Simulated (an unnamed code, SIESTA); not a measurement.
An unnamed-code input for a self-consistent single point of BaMg6Zn (Amm2, 8 atoms in the cell) (DFT, PBEsol with spin-orbit coupling, plane waves, PAW files made with PBE):

Unnamed-code input:
```yaml
crystal:
  lattice:
    - [5.073200, 0.000000, 0.000000]
    - [0.000000, 3.510025, 6.053905]
    - [0.000000, -3.510025, 6.053905]
  atoms:
    - { symbol: Ba, position_ang: [2.536600, 0.000000, 8.149404] }
    - { symbol: Mg, position_ang: [0.000000, -1.976214, 6.866581] }
    - { symbol: Mg, position_ang: [0.000000, 1.976214, 6.866581] }
    - { symbol: Mg, position_ang: [0.000000, -0.000000, 4.032022] }
    - { symbol: Mg, position_ang: [2.536600, -1.841078, 5.088913] }
    - { symbol: Mg, position_ang: [2.536600, 1.841078, 5.088913] }
    - { symbol: Mg, position_ang: [2.536600, -0.000000, 1.958438] }
    - { symbol: Zn, position_ang: [0.000000, 0.000000, 10.380389] }
basis:
  ecutwfc: 420.0
kpoints:
  mp_grid:
    grid: [4, 3, 3]
hamiltonian:
  xc: pbesol
  pseudopotentials:
    paw: { folder: ./paw }
    kind: paw_fr
magnetization:
  noncollinear: true
  spin_orbit: true
scf:
  occupations:
    method: gaussian
    width: 0.136
output:
  forces: true
  eigenvalues: true
  stress: true
```

**Question.** Translate this input to SIESTA.

**Answer.** One input that does it (others would too):

```
# files in the folder: Ba.psml Mg.psml Zn.psml (PseudoDojo PBEsol fully relativistic)
SystemName  BaMg6Zn
SystemLabel bamg6zn

NumberOfAtoms                8
NumberOfSpecies              3
%block ChemicalSpeciesLabel
  1 56 Ba
  2 12 Mg
  3 30 Zn
%endblock ChemicalSpeciesLabel
LatticeConstant              1.0 Ang
%block LatticeVectors
     5.073200000    0.000000000    0.000000000
     0.000000000    3.510025000    6.053905000
     0.000000000   -3.510025000    6.053905000
%endblock LatticeVectors
AtomicCoordinatesFormat      Ang
%block AtomicCoordinatesAndAtomicSpecies
     2.536600000    0.000000000    8.149403677  1
     0.000000000   -1.976214276    6.866581207  2
     0.000000000    1.976214276    6.866581207  2
     0.000000000   -0.000000000    4.032021808  2
     2.536600000   -1.841078313    5.088912543  2
     2.536600000    1.841078313    5.088912543  2
     2.536600000   -0.000000000    1.958438268  2
     0.000000000    0.000000000   10.380388747  3
%endblock AtomicCoordinatesAndAtomicSpecies

XC.functional                GGA
XC.authors                   PBEsol
PAO.BasisSize                DZP
PAO.EnergyShift              0.01 Ry
MeshCutoff                   350 Ry
%block kgrid.MonkhorstPack
    4   0   0  0.0
    0   3   0  0.0
    0   0   3  0.0
%endblock kgrid.MonkhorstPack
OccupationFunction           MP
OccupationMPOrder            0
ElectronicTemperature        0.136 eV
Spin                         spin-orbit
%block DM.InitSpin
  1 0.00 0.00 0.00
  2 0.00 0.00 0.00
  3 0.00 0.00 0.00
  4 0.00 0.00 0.00
  5 0.00 0.00 0.00
  6 0.00 0.00 0.00
  7 0.00 0.00 0.00
  8 0.00 0.00 0.00
%endblock DM.InitSpin

MaxSCFIterations             150
SCF.Mixer.Method             Broyden
SCF.Mixer.Weight             0.25
SCF.Mixer.History            8
SCF.DM.Tolerance             1.0E-04
Diag.ParallelOverK           true
WriteForces                  true
```

Basis settings and potentials, where a program has them, do not carry over. This input uses DFT, GGA PBEsol with spin-orbit coupling, numerical atomic orbitals DZP, PseudoDojo PBEsol fully relativistic norm-conserving potentials (rewritten from UPF to PSML).

The starting cell comes from a database of computed structures (which also holds hypothetical and non-ambient phases and stackings), without a prior relaxation at this level.
